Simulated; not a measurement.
Start from an 8-atom supercell of PbTe in the rock salt structure (space group Fm-3m, No. 225; a = 6.535 Å) at its relaxed geometry.

The values are results of r2SCAN (PAW, without spin-orbit coupling), earlier PAW set, not measurements.

Base values:

Pressure: 0.0 GPa

The change: one Li atom is added in an open site, starting 2.55 Å from the nearest host atom, atoms relaxed at fixed cell, starting from a slightly rattled geometry.

What does the calculation give for the final site of the added atom, largest displacement of a host atom from its site in the perfect cell and pressure after the change?

The final site of the added atom comes out as 4 Te at 2.73 Å and 4 Pb at 3.10 Å (cubic); the largest displacement of a host atom from its site in the perfect cell amounts to 0.27 Å; the pressure goes from zero to 2.3 GPa.

The cell is small, so the values are those of an ordered compound at a high defect concentration; dilute-limit values will differ. The mesh was chosen for an insulator and is coarse for the gapless case. Starting moments died away, wholly or in part, for Li interstitial (started 2.55 Å from the nearest host atom); another magnetic solution may exist. The defect cell is spin-polarised and ends with 0.0 μB.
